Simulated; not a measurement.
Base system: ZnSiP2 in the chalcopyrite structure (space group I-42d, No. 122; a = 5.419 Å, c = 10.540 Å). Axes: x, y, z lie along a, b, c of the conventional cell.

Computed with PBE, no SOC.

One thing is altered: the cell is stretched by 0.75 % along x with no lateral relaxation; the atoms relax in the strained cell.

Problem. Predict the stress tensor and what it implies for the stiffness.

Solution. Stress of the strained cell less that of the base (GPa, compression positive):
```
  -1.00    0.00    0.00
   0.00   -0.41    0.00
   0.00    0.00   -0.44
```

Then −Δσ_ii/ε with ε = 0.0075 gives relaxed-ion elastic constants: C11 ≈ 134 GPa, C12 ≈ 55 GPa and C13 ≈ 59 GPa.

Whether these cells are dynamically stable was not tested.
